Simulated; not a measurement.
An input for a hypothetical HfSi crystal (r2SCAN, without spin-orbit coupling, at the geometry relaxed with PBEsol):

Input:
```yaml
crystal:
  lattice:
    - [0, 2.647816065, 2.647816065]
    - [2.647816065, 0, 2.647816065]
    - [2.647816065, 2.647816065, 0]
  atoms:
    - { symbol: Si, position: [0, 0, 0] }
    - { symbol: Hf, position: [0.5, 0.5, 0.5] }
basis: { ecutwfc: 500, ecutrho_ratio: 4, xc_grid: 4, fft_grid_basis: typed }
kpoints: { mp_grid: { grid: [15, 15, 15] } }
hamiltonian:
  xc: r2scan
  dispersion: none
  pseudopotentials: { kind: paw }
scf: { occupations: { method: fermi_dirac, width: 0.05 }, convergence: { dr2_threshold: 0.0000000002 } }
output: { forces: true, stress: true }
checkpoint: { write: state.ck, write_every: 1000 }
```

Question: Which set-up lines will the program print for symmetry, k-points, plane waves at Γ and bands?

Answer: Space group Fm-3m (ITA 225) with 48 operations, k-points 120 of 3375, 941 plane waves at Γ, 19 bands.

Question: And the final pressure?

Answer: 3.51 GPa (compression positive).

The cell was relaxed with PBEsol and not again with r2SCAN, so the pressure shows that r2SCAN prefers a larger cell. This rock-salt HfSi is a hypothetical phase: it was relaxed in the symmetry of its start and not tested for stability.
